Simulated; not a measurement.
AlN/ZnO (001) superlattice on AlN, mixed-cation interfaces in a 2x1 pattern (AlN and ZnO held in this type, which need not be the stable form)

A (001) superlattice of 6 double layers of AlN and 6 of ZnO (both in the zinc blende type), in-plane lattice that of AlN; at each interface one plane holds the two cations half and half, in a 2x1 pattern; the cell holds Zn12Al12N12O12 (AlN and ZnO held in this type, which need not be the stable form).

Calculation: PBE (plane waves to 420 eV, PAW). Scalar-relativistic, without spin–orbit coupling; PBE gaps are too small against experiment. Its k-point mesh 4×8×1, Fermi–Dirac width 0.01 eV.

- period: 27.90 Å
- in-plane lattice vector: 6.227 Å
- strain of bulk ZnO held on this lattice, in plane and along the normal: -4.66 %, then +6.45 %
- PBE gap of the superlattice over the mesh and listed points off it: under 0.05 eV, a closing that PBE's small gaps can cause
- slope of the mean potential energy in AlN: -2.0 MV/cm × e
- slope of the mean potential energy in ZnO: +1.1 MV/cm × e (with the PBE gap closed, electrons can pass between the layers and change both slopes, so neither is the field of an insulating superlattice)

```xyz
48
Lattice="6.2269 0.0000 0.0000 0.0000 3.1135 0.0000 0.0000 0.0000 27.9040" Properties=species:S:1:pos:R:3 pbc="T T T"
Zn     0.0000     0.0000    28.0082
Al     3.1135     0.0000     0.1027
N      1.6380     0.0000     1.1901
N      4.5889     0.0000     1.1901
Al     1.5746     1.5567     2.2759
Al     4.6523     1.5567     2.2759
N      0.0000     1.5567     3.3566
N      3.1135     1.5567     3.4071
Al     0.0000     0.0000     4.4649
Al     3.1135     0.0000     4.4920
N      1.5463     0.0000     5.5829
N      4.6806     0.0000     5.5829
Al     1.5488     1.5567     6.6795
Al     4.6781     1.5567     6.6795
N      0.0000     1.5567     7.7994
N      3.1135     1.5567     7.7685
Al     0.0000     0.0000     8.8987
Al     3.1135     0.0000     8.8627
N      1.5805     0.0000     9.9844
N      4.6465     0.0000     9.9844
Al     1.5583     1.5567    11.0814
Al     4.6686     1.5567    11.0814
N      0.0000     1.5567    12.0998
N      3.1135     1.5567    12.2585
Zn     0.0000     0.0000    13.2298
Al     3.1135     0.0000    13.3188
O      1.6926     0.0000    14.4746
O      4.5344     0.0000    14.4746
Zn     1.5879     1.5567    15.7118
Zn     4.6391     1.5567    15.7118
O      0.0000     1.5567    16.8854
O      3.1135     1.5567    16.9753
Zn     0.0000     0.0000    18.1405
Zn     3.1135     0.0000    18.1987
O      1.5350     0.0000    19.3925
O      4.6919     0.0000    19.3925
Zn     1.5381     1.5567    20.6263
Zn     4.6888     1.5567    20.6263
O      0.0000     1.5567    21.8827
O      3.1135     1.5567    21.8259
Zn     0.0000     0.0000    23.1169
Zn     3.1135     0.0000    23.0502
O      1.5933     0.0000    24.3157
O      4.6337     0.0000    24.3157
Zn     1.5437     1.5567    25.5397
Zn     4.6833     1.5567    25.5397
O      0.0000     1.5567    26.6847
O      3.1135     1.5567    26.9145
```
